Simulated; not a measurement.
Starting structure for the (210) surface of bcc K in its 1x1 cell, outermost plane spacing 1.18 Å in the ideal cut.

```
CELL_PARAMETERS angstrom
      5.28000     0.00000     0.00000
      0.00000    11.80644     0.00000
      0.00000     0.00000    27.00000
ATOMIC_POSITIONS crystal
  K  0.50000 0.30000 0.30323
  K  0.00000 0.60000 0.34695
  K  0.50000 0.90000 0.39068
  K  0.00000 0.20000 0.43441
  K  0.50000 0.50000 0.47814
  K  0.00000 0.80000 0.52186
  K  0.50000 0.10000 0.56559
  K  0.00000 0.40000 0.60932
  K  0.50000 0.70000 0.65305
  K  0.00000 0.00000 0.69677
```

Level of theory: PBE (plane waves to 420 eV, PAW).

Set-up: 10 atoms, 10.6 Å thick at the start; mesh 7x4x1; 0.1 eV smearing; dipole correction on; all atoms relaxed; symmetry of the start imposed; no spin, no spin-orbit, no U.

Q: Which atoms move most when this structure relaxes, how far, and what energy is gained?

A: the energy falls by 0.027 eV. Moves over a fifth of the largest (Å, atoms counted from 1):

```csv
atom,Δx,Δy,Δz
K3,0.00,0.08,-0.33
K8,0.00,-0.08,0.33
K1,0.00,-0.28,0.09
K10,0.00,0.28,-0.09
K2,0.00,-0.20,0.19
K5,0.00,-0.05,0.27
K6,0.00,0.05,-0.27
K9,0.00,0.20,-0.19
K4,0.00,0.02,0.07
K7,0.00,-0.02,-0.07
```

Path of the relaxation:

```csv
step,E − E_final (eV),largest force component (eV/Å)
1,0.027,0.039
2,0.024,0.037
3,0.006,0.020
4,0.004,0.035
5,0.001,0.005
6,0.001,0.005
7,0.000,0.005
8,0.000,0.002
```
